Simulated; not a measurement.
**Effect of pressure 2.1 GPa on Cu3SbSe4**

Base system: Cu$_{3}$SbSe$_{4}$ (space group I-42m, No. 121; a = 5.6272 Å, c = 11.1837 Å).

It is then changed as follows: a hydrostatic pressure of 2.1 GPa.

Computed with DFT with PBEsol, PAW potentials and a 420 eV plane-wave cutoff, spin-orbit coupling left out. Settings: 12×12×12 k-points, 0.05 eV Fermi–Dirac smearing.

```csv
quantity,base,changed,shift
volume per atom,22.13 Å³,21.52 Å³,-0.618 Å³
lattice parameter a,5.627 Å,5.576 Å,-0.051 Å
c/a ratio,1.987,1.986,-0.0019
shortest interatomic distance,2.373 Å,2.350 Å,-0.023 Å
enthalpy H = E + PV relative to the base's energy,–,+0.29 eV/atom,–
band gap,zero,zero,–
```

Load acts through the strain it causes; cell and atoms are relaxed under it. Whether these cells are dynamically stable was not tested. All final runs are without spin polarisation.
